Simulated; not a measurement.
Consider Ge in the diamond structure (space group Fd-3m, No. 227).

```
Ge
1.0
    0.00000     2.81109     2.81109
    2.81109     0.00000     2.81109
    2.81109     2.81109     0.00000
Ge
2
Direct
  0.00000   0.00000   0.00000
  0.25000   0.25000   0.25000
```

Cartesian axes are those of the cell as printed.

All numbers come from LDA (plane waves to 420 eV, PAW, no spin-orbit coupling).

Strains are applied to the cell and any free atomic positions relax.

One change was made to it. Results:

The pressure (mean of the normal stresses, compression positive) goes from zero to -0.3 GPa; the shortest interatomic distance grows by 0.0041 Å (2.434 Å → 2.439 Å); the band gap remains zero.

### Question
Which change produced these results?
A. uniaxial strain ε_zz = +2.50 %
B. uniaxial strain ε_zz = +0.50 %
C. uniaxial strain ε_zz = +1.50 %
D. uniaxial strain ε_zz = −1.00 %
E. uniaxial strain ε_zz = −0.50 %

### Answer
B, uniaxial strain ε_zz = +0.50 %. For comparison, the pressure in the other runs: uniaxial strain ε_zz = −1.00 % gives 0.7 GPa; uniaxial strain ε_zz = +2.50 % gives -1.7 GPa; uniaxial strain ε_zz = −0.50 % gives 0.4 GPa; uniaxial strain ε_zz = +1.50 % gives -1.0 GPa.

Whether these cells are dynamically stable was not tested. Gaps under 0.05 eV, about the width of the smearing, are given as zero. The zero or small gap of Ge can change with the level of theory.

The program is a quantum-chemistry and plane-wave code.
